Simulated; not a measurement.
Defect migration in rhombohedral GeTe: interstitial Ge, charge state +2. Level of theory: PBE, PAW (plane waves to 420 eV).

54-site cell at the relaxed PBE lattice, one k-point at (0.125, 0.250, 0.250), smearing 0.01 eV, spin-restricted, no finite-size correction. No zero-point or tunnelling terms. Spin-orbit coupling is left out. The charge state is imposed; whether it is stable for some Fermi level was not computed. Sites that were not tried may lie lower. The start lies 0.38 eV above the lowest site run (PBE).

Barriers: single points on a 2×2×2 k-point mesh shifted by half a step along c at the bands' geometries (they differ from the bands' own by up to 0.08 eV, and are uncertain by about as much).

The step: a concerted move, in which Ge travels most. Atoms about the jump, Cartesian Å from the middle of the jump, before and after:

```tsv
atom	x0	y0	z0	x1	y1	z1
Ge1	-1.04	0.71	-0.82	1.04	-0.71	0.82
Ge2	-0.65	0.43	1.84	-1.02	0.66	1.66
Te3	1.72	1.70	-0.54	1.56	1.70	-0.67
Te4	-0.51	-2.28	-0.58	-0.79	-2.10	-0.74
Te5	1.49	-0.72	3.14	1.72	-0.81	3.59
Te6	-3.15	2.11	-0.10	-2.67	1.65	-0.45
```

### Question
Where do these atoms stand at the saddle point, and how high is it?

### Answer

| atom | x | y | z |
|---|---|---|---|
| Ge1 | -0.01 | 0.06 | 0.45 |
| Ge2 | -0.99 | 0.70 | 2.59 |
| Te3 | 1.70 | 1.76 | -0.74 |
| Te4 | -0.57 | -2.25 | -0.80 |
| Te5 | 1.45 | -0.72 | 3.03 |
| Te6 | -2.62 | 1.63 | -0.46 |
It lies 0.45 eV above the start and 0.83 eV above the end. The saddle point's order was not checked.
